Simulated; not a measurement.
The parent structure is SiC in the zinc blende structure (space group F-43m, No. 216).

```
SiC
1.0
    0.00000     2.18988     2.18988
    2.18988     0.00000     2.18988
    2.18988     2.18988     0.00000
C Si
1 1
Cartesian
  3.28482   3.28482   3.28482
  0.00000   0.00000   0.00000
```

Cartesian axes are those of the cell as printed.

The values are results of PBE, spin-orbit coupling left out, not measurements.

Perturbation: tensile biaxial strain of 1.50 % in the plane normal to [110], as in epitaxy on a mismatched substrate; the out-of-plane cell vector and the atoms relax.

Q: Predict the new out-of-plane strain.

A: The out-of-plane strain is -0.40 %.

Q: How does this affect the in-plane stress?

A: The mean in-plane stress (compression positive) is -7.8 GPa.

A biaxial case was relaxed in a doubled cell and then solved in the primitive one. Whether these cells are dynamically stable was not tested.
